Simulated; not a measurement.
**A computed series for GaSb: response to strain**

The parent structure is GaSb in the zinc blende structure (space group F-43m, No. 216; a = 6.132 Å). Axes: x, y, z lie along the cube axes.

Strains are applied to the cell and any free atomic positions relax; under biaxial strain the out-of-plane vector relaxes too.

Level of theory: r2SCAN, no spin-orbit coupling.

Candidates:
(a) biaxial strain −0.42 %, plane normal [111], relaxed out of plane
(b) biaxial strain −2.08 %, plane normal [111], relaxed out of plane
(c) biaxial strain −0.83 %, plane normal [111], relaxed out of plane
(d) biaxial strain −2.50 %, plane normal [111], relaxed out of plane
(e) biaxial strain −1.25 %, plane normal [111], relaxed out of plane

Question: Order them by out-of-plane strain, highest first.

Answer: (d) biaxial strain −2.50 %, plane normal [111], relaxed out of plane (+1.15 %), (b) biaxial strain −2.08 %, plane normal [111], relaxed out of plane (+0.95 %), (e) biaxial strain −1.25 %, plane normal [111], relaxed out of plane (+0.56 %), (c) biaxial strain −0.83 %, plane normal [111], relaxed out of plane (+0.37 %), (a) biaxial strain −0.42 %, plane normal [111], relaxed out of plane (+0.19 %)

Stability against distortions was not tested.
